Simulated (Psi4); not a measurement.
Psi4 1.11, TPSS/def2-svp: Al(Me)3(OH2) (O.[CH3][Al]([CH3])[CH3]), 16 atoms. The geometry is a generated start, not checked to be a minimum at this level.

```json
{
 "task": "energy",
 "method": "tpss",
 "basis": "def2-svp",
 "memory": "3 GB",
 "maxiter": "100",
 "keys_of_the_molecule_block": "symmetry c1",
 "scf_type": "df (default)",
 "diis_max_vecs": "10 (default)",
 "e_convergence": "1e-06 (default)",
 "d_convergence": "1e-06 (default)",
 "dft_radial_points": "75 (default)",
 "dft_spherical_points": "302 (default)",
 "basis_functions": "129",
 "grid_points": "343008"
}
```

```xyz
16

Al     0.1088    -0.1206    -0.0984
C      1.1020     1.3910    -0.9775
H      1.8273     1.0085    -1.7003
H      1.6862     2.0006    -0.2787
H      0.4683     2.0876    -1.5372
C      1.0916    -1.1117     1.3494
H      1.4928    -0.4709     2.1423
H      1.9532    -1.6488     0.9446
H      0.4781    -1.8673     1.8487
C     -1.3428    -1.0517    -1.1314
H     -1.9339    -0.3812    -1.7658
H     -2.0575    -1.5998    -0.5093
H     -0.9212    -1.7966    -1.8108
O     -1.1110     0.9358     1.0212
H     -2.0600     1.0075     0.8939
H     -0.7818     1.6177     1.6091
```

With the defaults (diis = true, scf_initial_accelerator = adiis, damping_percentage = 0, guess = auto, which took SAD, level_shift = 0, level_shift_cutoff = 0.01) it converges in 10 SCF iterations. One run each on 2 threads, with these changes:
- level_shift = 0.5, level_shift_cutoff = 0.001
- scf_initial_accelerator = none
- guess = sapgau
- guess = modhuckel
- guess = sap
- guess = sadno
- guess = gwh
- guess = core
- diis = false, scf_initial_accelerator = none, damping_percentage = 60

Which of these changes keep the SCF from converging, or lead it to another solution?

No convergence: diis = false, scf_initial_accelerator = none, damping_percentage = 60 (the run ends without SCF convergence in 100 iterations). The rest reach the solution of the defaults.

```json
[
 {"setting": "level_shift = 0.5, level_shift_cutoff = 0.001", "SCF iterations": "8", "end": "same solution"},
 {"setting": "guess = gwh", "SCF iterations": "9", "end": "same solution"},
 {"setting": "guess = modhuckel", "SCF iterations": "9", "end": "same solution"},
 {"setting": "guess = sadno", "SCF iterations": "9", "end": "same solution"},
 {"setting": "scf_initial_accelerator = none", "SCF iterations": "9", "end": "same solution"},
 {"setting": "the defaults", "SCF iterations": "10", "end": "same solution"},
 {"setting": "guess = sap", "SCF iterations": "10", "end": "same solution"},
 {"setting": "guess = sapgau", "SCF iterations": "10", "end": "same solution"},
 {"setting": "guess = core", "SCF iterations": "15", "end": "same solution"},
 {"setting": "diis = false, scf_initial_accelerator = none, damping_percentage = 60", "SCF iterations": "100", "end": "no convergence"}
]
```
